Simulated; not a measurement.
Base system: CdS in the wurtzite structure (space group P6_3mc, No. 186; a = 4.197 Å, c = 6.830 Å). Axes: x lies along a and z along c of the hexagonal cell.

Computed with PBE (PAW, without spin-orbit coupling), earlier PAW set.

Free-standing slabs (4 atom(s) a layer) normal to the y axis with 15 Å of vacuum; in-plane cell held at bulk.

One change was made to it. Results:

```csv
quantity,base,after
band gap,1.11 eV,1.97 eV
gap character,–,direct at Γ
"valence-band top at Γ (three highest levels, from the VBM)","0.00, 0.00, -0.04 eV","0.00, -0.47, -1.18 eV"
```

Problem. Which change produced these results?
A) 2 layers
B) 3 layers
C) 1 layer
D) 4 layers

Solution. C, 1 layer. For comparison, the band gap in the other runs: 2 layers gives 1.61 eV; 4 layers gives 1.36 eV; 3 layers gives 1.45 eV.

No phonon test of stability was made. Labels are those of the standard path for the cell's own space group.
